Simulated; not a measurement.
## Effect of tensor shear ε_yz = −0.14 % on MoS2

Take MoS$_{2}$ in the 2H-MoS2 type structure (space group P6_3/mmc, No. 194; a = 3.1730 Å, c = 12.4366 Å; layered, stacked along the Cartesian z axis) as the base. Axes: x lies along a and z along c of the hexagonal cell.

Perturbation: a pure shear with ε_yz = ε_zy = -0.0014; the atoms relax in the strained cell.

All numbers come from plane-wave PAW DFT at the r2SCAN+rVV10 level (unnamed code 500 eV), no SOC. Γ-centred 12×12×3 mesh, Fermi–Dirac width 0.05 eV.

```csv
quantity,base,changed,shift
volume per atom,18.07 Å³,18.07 Å³,0.00 Å³
shortest interatomic distance,240.3 pm,240.3 pm,0.0 pm
energy relative to the base (free energy F),0 meV/atom,0.0 meV/atom,0.0 meV/atom
"pressure (mean of the normal stresses, compression positive)",0.00 GPa,0.00 GPa,0.00 GPa
band gap,1.01 eV,1.02 eV,none resolved
gap character,–,"indirect, Γ → k = (1/3, -0.167, 0) in the run's primitive reciprocal basis",–
electron mass,–,"0.82 mₑ along y, 0.58 mₑ across (off the special points)",–
hole mass,"0.87 mₑ along c, 0.69 mₑ across (at Γ)","0.87 mₑ along z, 0.69 mₑ across (at Γ)",–
"valence-band top at Γ (three highest levels, from the VBM)","0.00, -1.13, -1.36 eV","0.00, -1.13, -1.36 eV",–
"stress (xx, yy, zz, yz, xz, xy; compression positive)",–,"(0.00, 0.00, 0.00, 0.04, 0.00, 0.00) GPa",–
```

The two gaps differ only through k-point sampling: the base's conduction-band minimum was located on the K–Γ line, the sheared cell's only at the nearest mesh point, slightly off the true minimum. The electron masses are taken at that mesh point. Effective masses come from finite differences of ±0.01 Å⁻¹. Stability against distortions was not tested. Labels are those of the standard path for the cell's own space group.
